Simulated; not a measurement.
The reference is PbSe in the rock salt structure (space group Fm-3m, No. 225; a = 6.102 Å).

Computed with plane-wave PAW DFT at the PBEsol level (unnamed code 420 eV), no spin-orbit coupling.

Base values:

Valley order: L along ⟨111⟩ 0.17 eV; a point along ⟨110⟩, about 0.6 Å⁻¹ from Γ 1.03 eV; a point along ⟨100⟩, about 0.4 Å⁻¹ from Γ 1.82 eV
Hole mass: 0.072 mₑ along k, 0.094 mₑ across (at L)

It is then changed as follows: an isotropic linear strain of +3.00 %, atoms relaxed at fixed cell.

**Question.** What does the calculation give for the energy relative to the base, mean gap deformation potential ΔEg/Δln V, valley order and hole mass after the change?

**Answer.** The energy grows by 35 meV/atom; the mean gap deformation potential ΔEg/Δln V amounts to +3.0 eV; the valley order (the lowest conduction-band minima on the path, energy above the VBM, named in the base's zone) goes from L along ⟨111⟩ 0.17 eV; a point along ⟨110⟩, about 0.6 Å⁻¹ from Γ 1.03 eV; a point along ⟨100⟩, about 0.4 Å⁻¹ from Γ 1.82 eV to L along ⟨111⟩ 0.44 eV; a point along ⟨110⟩, about 0.6 Å⁻¹ from Γ 1.21 eV; a point along ⟨100⟩, about 0.4 Å⁻¹ from Γ 1.94 eV; the hole mass changes from 0.072 mₑ along k, 0.094 mₑ across (at L) to 0.19 mₑ along k, 0.12 mₑ across (at L).

Spin-orbit coupling, left out here, shifts the Pb-derived band edge at L by an amount comparable to the gap itself, so the gaps and masses hold only for this scalar-relativistic level. Masses are band curvatures over ±0.01 Å⁻¹ around the edge. Along k means along the line from Γ to the band edge. Stability against distortions was not tested. PbSe is a narrow-gap semiconductor in experiment too, but a semilocal functional without spin-orbit coupling doesn't give its gap reliably.
